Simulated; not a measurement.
Substrate model: C(111) 1x1 surface, 12 top atoms, 3 bilayers, bottom bilayer H-capped and fixed, every top atom capped by H; cell 7.5 x 8.7 Å; about 5 Å thick over the host's atoms, 36 atoms held. All values below come from PBE-D3(BJ) (plane waves to 420 eV, PAW). Sampling: 2x1x1 k points. The slab states were run without spin polarisation. A thicker slab, a larger cell or a denser mesh can move such energies by a tenth of an eV or more. Energies are static: no zero-point or thermal part. Each state was relaxed from one prepared geometry.

One GeH4 a cell is brought to C(111):H. Relaxed result near the molecule:

```csv
atom,x (Å),y (Å),z (Å)
H(15),1.258,2.175,7.818
H(30),0.001,4.354,7.818
H(31),1.258,6.530,7.818
H(47),3.772,2.176,7.818
H(62),2.514,4.353,7.812
H(63),3.773,6.531,7.818
H(94),5.030,4.353,7.818
Ge(a0),2.629,4.391,10.696
H(a1),2.313,2.981,10.176
H(a2),1.550,5.366,10.204
H(a3),3.995,4.835,10.156
H(a4),2.659,4.381,12.232
```

What is the adsorption energy against the free GeH4 and the slab before, and how much of it is dispersion?

-0.20 eV (negative: bound); the D3 term gives -0.22 eV of it. Its closest contacts to the rest of the cell: H(a3)...H(94) 2.60 Å, H(a2)...H(31) 2.67 Å, H(a1)...H(15) 2.71 Å.
